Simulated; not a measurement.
N on the Zr site in rock-salt ZrN (start: the Zr site; 64-site cell, 4×4×4 shifted sampling), charge 0. The N atom stayed at the exact centre of the site, where cubic symmetry cancels the force on it, so an off-centre position may be lower in energy. Only a state without a magnetic moment was run, and a magnetic one may be lower too. These are PBE, PAW (plane waves to 420 eV) values and carry that method's errors.

total energy of the defect cell: -142471.5105 eV
total energy of the perfect cell: -146282.1566 eV
μ(Zr) in hcp Zr, atoms added −1: -4183.8354 eV
μ(N) in N2 molecule in a box, atoms added +1: -384.0131 eV
Δμ(Zr), N-rich: -3.464 eV
Δμ(N), N-rich: 0.000 eV

Problem. Work out the formation energy of this on-centre, non-magnetic state under N-rich conditions.

Solution. E_f = E(defect) − E(perfect) − Σ n μ = 3810.646 − (3803.286) = 7.36 eV.
